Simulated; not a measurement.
Consider SnTe in the rock salt structure (space group Fm-3m, No. 225; a = 6.4093 Å).

Level of theory: PBE, PAW, cutoff 420 eV, spin-orbit coupling left out.

Base values:

- Pressure: 0.00 GPa
- Gap character: direct at L

It is then changed as follows: every lattice vector is stretched by 2.50 %; the atoms relax in the strained cell.

Question: What does the calculation give for the pressure, mean gap deformation potential ΔEg/Δln V and gap character after the change?

Answer: The pressure goes from zero to -2.54 GPa; the mean gap deformation potential ΔEg/Δln V comes out as +2.6 eV; the gap character stays direct at L.

Spin-orbit coupling, left out here, inverts the band edges of SnTe at L, so with it the gap can at first shrink on expansion: the positive sign found here holds for the scalar-relativistic bands only. Whether these cells are dynamically stable was not tested. The zero or small gap of SnTe can change with the level of theory.
